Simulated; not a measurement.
**Length of the bonds of Ge (Å) in related cells**

A. Ge (diamond, Fd-3m)
B. GeO2 (rutile, P4₂/mnm)

Plane-wave PAW calculations with the program, its default PAW set. Each column's cells are at rest at that level. No structure search was made; lower ones may exist. Atoms count as bonded under 1.18 times the sum of their covalent radii (1.35 for H and a metal); two metal atoms count in their first shell alone, and not where both have two or more other neighbours. Mean, with the range where bonds differ.

| cell | PBE |
|---|---|
| A | 2.494 |
| B | 1.916 (1.899 to 1.949) |

With PBE the value of A exceeds that of B by 0.578 Å.
